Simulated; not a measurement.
**A computed series for Li2Ca: response to strain**

Start from Li2Ca in the cubic Laves (MgCu2 type) structure (space group Fd-3m, No. 227; a = 8.673 Å). At ambient pressure the known compound is instead the hexagonal Laves phase (MgZn2 type). Axes: x, y, z lie along the cube axes.

Strains are applied to the cell and any free atomic positions relax; under biaxial strain the out-of-plane vector relaxes too; under stress the whole cell relaxes.

Level of theory: DFT with PBEsol, PAW potentials and a 420 eV plane-wave cutoff, no spin-orbit coupling.

Notes on the quantities. energy relative to the base: free energy F; pressure: mean of the normal stresses, compression positive.

| variant | energy relative to the base | pressure | volume per atom |
|---|---|---|---|
| base | 0 meV/atom | 0.0 GPa | 27.19 Å³ |
| biaxial strain +2.14 %, plane normal [001], relaxed out of plane | +2.1 meV/atom | -0.4 GPa | … |
| biaxial strain −3.90 %, plane normal [111], relaxed out of plane | +8.6 meV/atom | 0.8 GPa | 25.90 Å³ |
| isotropic strain +3.66 % | +15 meV/atom | -1.5 GPa | 30.28 Å³ |
| isotropic strain +4.68 % | +25 meV/atom | -1.8 GPa | 31.19 Å³ |
| uniaxial strain ε_xx = +0.94 % | +0.2 meV/atom | -0.2 GPa | 27.44 Å³ |
| uniaxial strain ε_xx = +4.65 % | +4.6 meV/atom | -0.7 GPa | 28.45 Å³ |
| uniaxial strain ε_yy = −0.71 % | +0.1 meV/atom | 0.1 GPa | 26.99 Å³ |
| uniaxial stress, 1 GPa tension along x | +4.7 meV/atom | – | … |

**Question.** Some entries are withheld; estimate them.

**Answer.** 
- biaxial strain +2.14 %, plane normal [001], relaxed out of plane, volume per atom: 27.83 Å³
- uniaxial stress, 1 GPa tension along x, volume per atom: 27.76 Å³

All rows use a 9×9×9 k-mesh; denser meshes were not compared. Stability under load was not tested beyond the relaxation.
